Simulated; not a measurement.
# MgS: response to strain

The reference is MgS in the rock salt structure (space group Fm-3m, No. 225; a = 5.230 Å). Axes: x, y, z lie along the cube axes.

Strains are applied to the cell and any free atomic positions relax; under biaxial strain the out-of-plane vector relaxes too; under stress the whole cell relaxes.

Levels (PAW): PBE (420 eV, scalar-relativistic without spin-orbit coupling); PBEsol (420 eV, without spin-orbit coupling).

The base cell above is that of PBE; each level relaxes its own structures.

| case | band gap, PBE | band gap, PBEsol |
|---|---|---|
| biaxial strain +0.99 %, plane normal [110], relaxed out of plane | 2.66 eV | 2.63 eV |
| isotropic strain −1.89 % | 2.88 eV | 2.84 eV |
| isotropic strain +1.06 % | 2.69 eV | 2.66 eV |
| strain tensor (xx, yy, zz, yz, xz, xy) = (+1.63, +1.73, +1.46, −0.68, +0.41, −0.89) % | 2.55 eV | 2.53 eV |
| uniaxial stress, 2 GPa compression along x | 2.69 eV | 2.66 eV |

PBE lies above PBEsol in every row, by 0.02 eV to 0.04 eV. They put the cases in the same order.

A biaxial case was relaxed in a doubled cell and then solved in the primitive one. Beyond what the load breaks, stability against distortions was not tested.
